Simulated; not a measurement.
## PBE against PBEsol: WC, strain tensor (xx, yy, zz, yz, xz, xy) = (−2.23, −1.35, −0.01, +0.20, −0.08, +0.82) %

The reference is WC (space group P-6m2, No. 187; a = 2.922 Å, c = 2.846 Å; relaxed with 0.1 eV smearing). Axes: x lies along a and z along c of the hexagonal cell.

(Cell as relaxed with PBE.)

Levels (PAW): PBE (420 eV, no spin-orbit coupling); PBEsol (420 eV, no spin-orbit coupling).

Each level relaxes its own structure.

```csv
base,PBE,PBEsol
volume per atom,10.53 Å³,10.29 Å³
lattice parameter a,2.922 Å,2.899 Å
band gap,zero,zero
```

Perturbation: the symmetric strain tensor [-0.0223 0.0082 -0.0007; 0.0082 -0.0135 0.0019; -0.0007 0.0019 -0.0001], atoms relaxed at fixed cell.

```csv
quantity,PBE,PBEsol
"stress (xx, yy, zz, yz, xz, xy; compression positive)","(20.6, 16.0, 6.8, -1.3, 0.5, -4.2) GPa",…
shortest interatomic distance,2.174 Å,…
energy relative to the base (free energy F),+24 meV/atom,…
```

Problem. What does PBEsol give?

Solution. 
- stress (xx, yy, zz, yz, xz, xy; compression positive), PBEsol: (21.7, 17.0, 7.4, -1.4, 0.6, -4.4) GPa
- shortest interatomic distance, PBEsol: 2.158 Å
- energy relative to the base (free energy F), PBEsol: +24 meV/atom

PBE's shortest interatomic distance lies 0.016 Å above PBEsol's (0.7 %); the two agree on the energy relative to the base. Neither level is exact; PBEsol is the comparison here, not a measurement.

No phonon test of stability was made. All final runs are without spin polarisation.
